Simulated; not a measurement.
Consider Cr₂C (space group P-3m1, No. 164; a = 2.797 Å, c = 4.218 Å; not spin-polarised; a cell from a computed database, its experimental status unchecked; relaxed with 0.1 eV smearing). Axes: x lies along a and z along c of the hexagonal cell.

The values are results of PBEsol (PAW, no SOC), not measurements.

The change: biaxial strain +1.00 %, plane normal [001], relaxed out of plane (Cartesian); in-plane vectors clamped, the third vector and the atoms free.

What happens to the in-plane stress?

The mean in-plane stress (compression positive) comes out as -5.2 GPa.

Whether these cells are dynamically stable was not tested. Seeded moments were not kept for the base. All final runs are without spin polarisation.
